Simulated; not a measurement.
Take Na₃Sb (space group P6_3/mmc, No. 194; a = 5.3122 Å, c = 9.4529 Å) as the base. Axes: x lies along a and z along c of the hexagonal cell.

Computed with plane-wave PAW DFT at the PBEsol level (unnamed code 420 eV), spin-orbit coupling left out.

For the base:

- Band gap: 0.43 eV
- Shortest interatomic distance: 3.067 Å
- Electron mass: 0.076 mₑ along c, 0.061 mₑ across (at Γ)

Modification: the cell is stretched by 1.50 % along z with no lateral relaxation, atoms relaxed at fixed cell.

Task: Estimate the effect on the band gap.

Result: The band gap shrinks by 0.06 eV, from 0.43 eV to 0.37 eV.

Task: Estimate the effect on the energy relative to the base.

Result: The energy increases by 0.9 meV/atom.

Task: Estimate the effect on the shortest interatomic distance.

Result: The shortest interatomic distance remains 3.067 Å.

Task: Estimate the effect on the electron mass.

Result: The electron mass goes from 0.076 mₑ along c, 0.061 mₑ across (at Γ) to 0.074 mₑ along z, 0.056 mₑ across (at Γ).

With Sb present, leaving out spin-orbit coupling can change the band edges. The base cell is relaxed; only the modified cell carries an imposed strain. Effective masses come from finite differences of ±0.01 Å⁻¹. Whether these cells are dynamically stable was not tested.
